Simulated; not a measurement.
Take K2Sn2O3 (space group R-3m, No. 166) as the base.

```cif
data_K6O9Sn6
_chemical_formula_sum 'K6 Sn6 O9'
_space_group_name_H-M_alt 'R-3m :H'
_space_group_IT_number 166
_space_group_name_Hall '-R 3 2"'
_cell_length_a 6.02156
_cell_length_b 6.02156
_cell_length_c 14.08874
_cell_angle_alpha 90.000
_cell_angle_beta 90.000
_cell_angle_gamma 120.000
loop_
_atom_site_label
_atom_site_type_symbol
_atom_site_symmetry_multiplicity
_atom_site_Wyckoff_symbol
_atom_site_fract_x
_atom_site_fract_y
_atom_site_fract_z
_atom_site_occupancy
K1 K 3 b 0.00000 0.00000 0.50000 1
K2 K 3 a 0.00000 0.00000 0.00000 1
Sn1 Sn 6 c 0.00000 0.00000 0.24294 1
O1 O 9 d 0.50000 0.50000 0.50000 1
```
(The calculation used a cell of 7 atoms; values per cell refer to that cell.)

Levels (PAW): PBEsol (420 eV, scalar-relativistic without spin-orbit coupling); HSE06 (420 eV, no SOC).

The geometry is relaxed with PBEsol.

| Item | Result |
|---|---|
| PBEsol band gap | 0.98 eV |

With HSE06 at the same geometry, the band gap grows by 0.712 eV (0.98 eV → 1.70 eV).

Single points use the geometry relaxed with PBEsol. Whether these cells are dynamically stable was not tested.
